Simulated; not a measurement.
A set of related cells and their band gap.

Cell A: C (R-3c), 12 atoms in the cell; this is a structure built by hand that this text hasn't matched to a measured one, k-point mesh 12×12×12 on the run's own vectors.
```xyz
12
Lattice="0.0000 0.0000 4.2158 -5.4812 -3.1646 -1.4053 5.4812 -3.1646 -1.4053" Properties=species:S:1:pos:R:3 pbc="T T T"
C      0.6573    -1.1392     2.4579
C     -0.6573    -5.1900    -1.0526
C      4.1660    -3.1642     1.0526
C     -4.1660    -3.1649     0.3526
C      0.6579    -5.1903    -0.3526
C     -0.6579    -1.1388     1.7579
C     -4.1660    -3.1653    -1.0553
C      4.1660    -3.1639     2.4605
C     -0.6582    -1.1387     0.3500
C      0.6582    -5.1905     1.0553
C     -0.6570    -5.1898     1.7553
C      0.6570    -1.1394    -0.3500
```

Cell B: C (P4₁2₁2), 12 atoms in the cell; this is a structure built by hand that this text hasn't matched to a measured one, k-point mesh 10×10×10 on the run's own vectors.
```
CELL_PARAMETERS angstrom
      3.80193     0.00000     0.00000
      0.00000     3.80193     0.00000
      0.00000     0.00000     4.68113
ATOMIC_POSITIONS crystal
  C  0.92431 0.07569 0.75000
  C  0.42431 0.42431 0.00000
  C  0.07569 0.92431 0.25000
  C  0.57569 0.57569 0.50000
  C  0.62087 0.16669 0.53360
  C  0.33331 0.12087 0.78360
  C  0.37913 0.83331 0.03360
  C  0.66669 0.87913 0.28360
  C  0.12087 0.33331 0.21640
  C  0.83331 0.37913 0.96640
  C  0.87913 0.66669 0.71640
  C  0.16669 0.62087 0.46640
```

All numbers come from an electronic-structure code, plane waves with PAW, the program's default PAW set, cutoff 420 eV, 500 eV for r2SCAN. The structures are at rest with PBE; other levels are single points on them. HSE06 runs on coarser k-point meshes, its gaps mended by the PBE difference between the two meshes. Some cells are metallic or hold partly filled levels, where a hybrid on a coarse mesh is less sure. Neutral cells; Fermi-Dirac smearing of at most 0.05 eV in the solids, energies taken to zero width. The lattices are those relaxed with PBE, so at other levels the solids can be strained, which adds to the spread. Cells are local rest points, mostly with their start's symmetry. A dispersion term ran beside these levels; it doesn't touch the electrons. Gaps are highest filled to lowest empty Kohn-Sham level on the run's k-point mesh, states of defects and surfaces included; edges off the mesh make the true gap smaller, and under 0.08 eV counts as none.

Question: What does PBE give for the band gap of each cell (eV)?

Answer: 
| cell | PBE |
|---|---|
| A | none |
| B | 4.97 (indirect) |

With PBE the value of B exceeds that of A by 4.97 eV.

Question: Does the picture change with the functional?

Answer: 
```json
[
 {"system": "A", "r2SCAN": "none", "HSE06": "none"},
 {"system": "B", "r2SCAN": "5.35 (indirect)", "HSE06": "6.26"}
]
```

With r2SCAN the value of B exceeds that of A by 5.35 eV. With HSE06 the value of B exceeds that of A by 6.26 eV.
